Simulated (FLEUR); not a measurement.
FLEUR run on NiSi2 (P1, 3 atoms in the cell): self-consistent single point.

Computed with PBE, all-electron FLAPW (FLEUR), scalar-relativistic valence.

The change in words: atoms moved at random. Reference geometry:
```
NiSi2
1.0
    0.00000     2.66902     2.66902
    2.66902     0.00000     2.66902
    2.66902     2.66902     0.00000
Si Ni
2 1
Direct
  0.25000   0.25000   0.25000
  0.75000   0.75000   0.75000
  0.00000   0.00000   0.00000
```

Reference input (self-consistent single point, DFT, PBE, all-electron FLAPW (FLEUR), scalar-relativistic valence): Kmax = 4.1 1/bohr; GmaxXC = 12.3 1/bohr; xcFunctional = pbe; jspins = 1; l_soc = F; mode = gauss; fermiSmearingEnergy = 0.00499791 Htr; mesh (inpgen div1-3) = 9 9 9; inpgen gamma flag = false; Gmax = 12.3 1/bohr; numbands = 0; maxIterBroyd = 15. This run's input differs from it in these lines:

```diff
@@ -10,5 +10,5 @@
 3
-14 0.2500000000 0.2500000000 0.2500000000
-14 0.7500000000 0.7500000000 0.7500000000
-28 0.0000000000 0.0000000000 0.0000000000
+14 0.2527970000 0.2486190000 0.2466420000
+14 0.7613120000 0.7416060000 0.7413020000
+28 -0.0141090000 0.0097760000 0.0120550000
 
@@ -77,4 +77,7 @@
       <atomGroup species="Silicon (Si)">
-         <relPos label="                   1">1.000/4.000 1.000/4.000 1.000/4.000</relPos>
-         <relPos label="                   2">-1.000/4.000 -1.000/4.000 -1.000/4.000</relPos>
+         <relPos label="                   1">.2527970000 .2486190000 .2466420000</relPos>
+         <force calculate="T" relaxXYZ="TTT"/>
+      </atomGroup>
+      <atomGroup species="Silicon (Si)">
+         <relPos label="                   2">-.2386880000 -.2583940000 -.2586980000</relPos>
          <force calculate="T" relaxXYZ="TTT"/>
@@ -82,3 +85,3 @@
       <atomGroup species="Nickel (Ni)">
-         <relPos label="                   3">.0000000000 .0000000000 .0000000000</relPos>
+         <relPos label="                   3">-.0141090000 .0097760000 .0120550000</relPos>
          <force calculate="T" relaxXYZ="TTT"/>
```

Log, with long lists cut:

```
 Iteration:     1   Distance:      14.00953923 me/bohr^3
 Iteration:     2   Distance:      10.37371742 me/bohr^3
 Iteration:     3   Distance:       8.53627684 me/bohr^3
 Iteration:     4   Distance:       8.50974404 me/bohr^3
 Iteration:     5   Distance:      12.56620085 me/bohr^3
   [... 11 lines left out ...]
 Iteration:    17   Distance:       0.00032016 me/bohr^3
 Iteration:    18   Distance:       0.00006922 me/bohr^3
 Iteration:    19   Distance:       0.00001999 me/bohr^3
 Iteration:    20   Distance:       0.00000659 me/bohr^3
 Reset of history
 Run finished successfully
 Stop message:
   Structural relaxation: new displacements generated

[file out, last iteration]
             iter=     21
[...]
          total density-effective poten   -3.3110487220E+03
          total charge density-energy d   -1.0550723609E+02
 Updated energy parameters for spin:           1
[...]
 fermi energy and band-weighting factors:
    0.732036    0.733571    0.762944

[...]
FERMIE:
          first approx. to ef    (T=0)  :   0.411534 htr   (energy of the highest occ. eigenvalue)
          number of occ. states  (T=0)  :       4379
          first approx. to seigv (T=0)  :  -7.991045 htr
          sum of weights of occ. states :  12.000000
          sum of semicore charge        :   0.000000 e
          fermi energy=   0.41156 har   work function= -11.19917 ev
   [... lines left out ...]
      0.000 0.000 0.000
     k-point=  177
      0.000 0.000 0.000
     k-point=  178
      0.000 0.000 0.000
     k-point=  179
      0.000 0.000 0.000
     k-point=  180
      0.000 0.000 0.000
     k-point=  181
      0.000 0.000 0.000
     k-point=  182
      0.000 0.000 0.000
     k-point=  183
      0.000 0.000 0.000
     k-point=  184
      0.000 0.000 0.000
     k-point=  185
      0.003 0.003 0.003 0.003 0.003 0.003 0.003 0.003 0.
```

The run converged in 20 iterations. FLEUR gives forces in its relaxation mode, with a further iteration, so its stop message speaks of a relaxation. Against the reference run the total energy rises by 17.2 meV/atom.

The starting cell has typed, rounded lattice constants, without a prior relaxation at this level. Its lattice was rescaled by a random factor within 2.5 % of one. For this run, on top of that: atoms moved at random. Spin polarisation is off. Values depend on the basis (sphere radii, cutoffs, local orbitals), which need not be converged.

Cost on one core of a shared machine: roughly 10 min.
